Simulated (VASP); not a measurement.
# HgSe: energy against strain

HgSe (zinc blende, F-43m, 30.801 Å³/atom and stress up to 0.01 GPa in the relaxed cell, cube axes along x, y and z) under an equal strain ε along x and y, with z held. PBE in VASP (plane waves, PAW), 480 eV, 10×10×10 Γ-centred mesh, Methfessel-Paxton smearing 0.10 eV; ions are relaxed, or left where forces stay under 0.02 eV/Å, within the symmetry of each cell. Against the start cell, which lies near the measured one, the relaxed cell differs by 9.6 % in volume; the values below rest on it.

Here s stands for strain and y for E less E0.

| strain (%) | E less E0 (meV/atom) |
|---|---|
| -1.50 | 4.28 |
| -1.00 | 1.93 |
| -0.50 | 0.52 |
| 0.00 | 0.00 |
| 0.50 | 0.35 |
| 1.00 | 1.53 |
| 1.50 | 3.51 |
| 3.00 | ? |

The 7 complete rows are fitted with a parabola, y against s. Least squares gives y = 0.001 - 0.2343·s + 1.7305·s². Residuals (row less fit): 0.034, -0.036, -0.031, -0.001, 0.034, 0.033, -0.033; standard error 0.041 (degrees of freedom: 4). Twice the quadratic coefficient over the volume, 2 × 1.7305 meV × 10⁴ × 0.1602 / 30.801 Å³, is the elastic constants 2(C11 + C12) = 180 ± 2 GPa (± standard error of the fit, which holds the terms cut off).

Question: What does the fit predict for y at s = 3.00, and how far is the calculated value from it?

Answer: y = 0.001 - 0.2343 × 3.0 + 1.7305 × 3.0² = 14.873 meV/atom. The calculation gives 13.94 meV/atom, 0.933 meV/atom below the prediction (6.7 % of the calculated value). The row lies outside the fitted rows, so this is an extrapolation. From the scatter of the fitted rows alone, a prediction at this place has a standard error of 0.156 meV/atom, so the miss is 6.0 times that.

A polynomial of degree 3 through the 12 other runs of the series gives 13.91 there, so most of the miss is curvature that the fit leaves out. This level leaves no gap over 0.05 eV at strain -1.50, -1.00, -0.50, 0.00, 0.50, 1.00, 1.50 %. Spin-orbit coupling is left out, which can shift these values for the heavy elements here. Rows are the converged runs of the series near zero and its far end, less any whose ions stayed unrelaxed beside relaxed ones; series whose fitted rows scatter by over a few per cent of the range, as at a crossing or softening among them, aren't shown in this form. Most that stay on the fit to the last digits aren't either.
